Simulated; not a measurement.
The starting structures come from a database of crystals and need not be the phases stable at ambient conditions.

 Where the default PAW files enter, the runs use the earlier of the program's two default sets.

The decay constant κ of evanescent states in the gap governs leakage through a thin film.

Input:

```
CELL_PARAMETERS angstrom
      4.92193     0.00000     0.00000
      2.46097     9.84986     0.00000
      2.46097    -0.20496     1.40598
ATOMIC_POSITIONS crystal
  Be 0.58818 0.07849 0.07849
  Be 0.41182 0.92151 0.92151
  Be 0.75484 0.57849 0.57849
  Be 0.24516 0.42151 0.42151
  Be 0.75000 0.25000 0.25000
  Be 0.25000 0.75000 0.75000
  N  0.00000 0.00000 0.00000
  N  0.50000 0.50000 0.50000
  N  0.41667 0.25000 0.25000
  N  0.58333 0.75000 0.75000
```

Space group of this cell: P6_3/mmc. The cell is taken as given; by r2SCAN its mean pressure is -1.4 GPa.

Transport runs along the normal of the first two printed cell vectors, the (111) plane of the conventional cell.

No gap correction and no spin-orbit coupling; mid-gap values are interpolated between computed energies.

Task: Give the band gap and the smallest decay constant κ at mid-gap that r2SCAN run with an electronic-structure code yields.

Result: Gap 4.00 eV on a 20×20×20 mesh; κ = 0.339 1/Å, at the zone centre.
